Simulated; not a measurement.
Start of a relaxation of polar orthorhombic HfO2 with two La and one O vacancy, 48 sites, prepared with a machine-learned potential:

```
CELL_PARAMETERS angstrom
     10.58774     0.00000     0.00000
      0.00000    10.13816     0.00000
      0.00000     0.00000     5.10122
ATOMIC_POSITIONS crystal
  La 0.25044 0.38312 0.26149
  Hf 0.26648 0.86791 0.24923
  Hf 0.76629 0.36276 0.25959
  Hf 0.76989 0.86442 0.25883
  La 0.49635 0.37994 0.76129
  Hf 0.48302 0.86028 0.75669
  Hf 0.97991 0.36581 0.74792
  Hf 0.98182 0.86490 0.75233
  Hf 0.22026 0.11994 0.73069
  Hf 0.22894 0.64563 0.75263
  Hf 0.73825 0.12684 0.77608
  Hf 0.73773 0.63714 0.75567
  Hf 0.01202 0.13576 0.24792
  Hf 0.01197 0.63662 0.25354
  Hf 0.52712 0.11771 0.30040
  Hf 0.52192 0.64117 0.25616
  O  0.44713 0.46497 0.19232
  O  0.43415 0.96991 0.11300
  O  0.93735 0.46161 0.11729
  O  0.93237 0.97049 0.09820
  O  0.30056 0.46784 0.69516
  O  0.31566 0.95485 0.61472
  O  0.81374 0.46406 0.61281
  O  0.81941 0.96644 0.60995
  O  0.06852 0.02331 0.59014
  O  0.06430 0.53104 0.59680
  O  0.56979 0.02920 0.64322
  O  0.57786 0.56227 0.60474
  O  0.19291 0.04377 0.11393
  O  0.17371 0.56956 0.10520
  O  0.68643 0.02580 0.12856
  O  0.68610 0.52822 0.09545
  O  0.11769 0.25754 0.51088
  O  0.12812 0.76982 0.49188
  O  0.64916 0.25363 0.51897
  O  0.63374 0.78297 0.49863
  O  0.10849 0.25663 0.98420
  O  0.11915 0.79060 0.99436
  O  0.61631 0.25122 0.04374
  O  0.62251 0.76938 0.99859
  O  0.36967 0.73405 0.00024
  O  0.86440 0.23312 0.00652
  O  0.87153 0.73165 0.00953
  O  0.37506 0.20686 0.51228
  O  0.38229 0.72963 0.49680
  O  0.88422 0.22753 0.50526
  O  0.88063 0.73067 0.51100
```

Method: PBE (plane waves to 420 eV, PAW). Scalar-relativistic, without spin–orbit coupling. Its k-point mesh 2×2×4, Fermi–Dirac width 0.01 eV.

Held fixed: nothing of the cell; free forces relaxed under 0.03 eV/Å.

Q: What does it relax into, and how much energy is released?

A: It doesn't stay in the orthorhombic phase: the free cell shears in the a–c plane into a monoclinic-like one and expands. The energy falls by 2.233 eV, which includes this change of phase. With the dopants and the vacancy, the end has space group P1, as the start had.

```
CELL_PARAMETERS angstrom
     10.82332    -0.03424     0.86294
     -0.03278    10.55773    -0.04283
      0.41577    -0.02155     5.21727
ATOMIC_POSITIONS crystal
  La 0.25709 0.38946 0.32465
  Hf 0.27323 0.88685 0.30637
  Hf 0.77303 0.39948 0.30770
  Hf 0.77141 0.90205 0.31308
  La 0.49320 0.37442 0.76690
  Hf 0.47869 0.85379 0.75798
  Hf 0.97613 0.35515 0.77222
  Hf 0.97439 0.85455 0.77011
  Hf 0.21701 0.11918 0.75378
  Hf 0.22055 0.64800 0.76993
  Hf 0.72419 0.14446 0.77157
  Hf 0.73446 0.64992 0.75135
  Hf 0.01731 0.11212 0.31948
  Hf 0.01602 0.60821 0.31589
  Hf 0.51934 0.09895 0.32399
  Hf 0.53131 0.61766 0.29520
  O  0.45656 0.46168 0.17762
  O  0.45112 0.95534 0.10971
  O  0.94511 0.46561 0.10637
  O  0.94967 0.97378 0.09719
  O  0.34128 0.50799 0.64790
  O  0.35733 0.98621 0.59062
  O  0.86246 0.50522 0.58499
  O  0.85981 0.00922 0.58759
  O  0.10877 0.99303 0.58587
  O  0.09618 0.50131 0.60344
  O  0.60915 0.99892 0.59735
  O  0.63121 0.51621 0.54586
  O  0.20662 0.04544 0.11884
  O  0.18524 0.55328 0.11085
  O  0.69684 0.03550 0.11176
  O  0.70375 0.53655 0.07144
  O  0.11707 0.23799 0.53794
  O  0.13474 0.75547 0.49244
  O  0.64600 0.24988 0.48562
  O  0.64000 0.76419 0.48241
  O  0.07778 0.23460 0.01079
  O  0.04206 0.72141 0.98014
  O  0.54804 0.20114 0.99869
  O  0.55294 0.70933 0.95072
  O  0.30177 0.78857 0.96503
  O  0.80539 0.28238 0.97471
  O  0.79960 0.79370 0.97423
  O  0.36888 0.22274 0.55913
  O  0.38973 0.74409 0.47706
  O  0.88675 0.25223 0.48657
  O  0.88617 0.75136 0.49176
```
